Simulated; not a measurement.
Base system: PbI2 in the CdI2 type structure (space group P-3m1, No. 164; a = 4.439 Å, c = 6.741 Å; layered).

Modification: a free-standing slab of 2 layers (6 atoms, 3 a layer) is cut normal to the stacking axis, with 15 Å of vacuum and the in-plane cell relaxed.

Levels (PAW): PBEsol-D3(BJ) (420 eV, spin-orbit coupling left out); r2SCAN (500 eV, scalar-relativistic without spin-orbit coupling); HSE06 (420 eV, without spin-orbit coupling).

At the geometry relaxed with PBEsol-D3(BJ), these levels gave the following band gaps, in shuffled order: (a) 2.29 eV, (b) 3.08 eV, (c) 2.79 eV.

**Question.** Match each gap to its level.

**Answer.** (a) PBEsol-D3(BJ); (b) HSE06; (c) r2SCAN.

Single points use the geometry relaxed with PBEsol-D3(BJ). The hybrid gap comes from the SCF mesh plus the semilocal run's edge points and a few special points and is an upper bound. Spin-orbit coupling, missing from the scalar runs, can matter with I and Pb. No phonon test of stability was made.
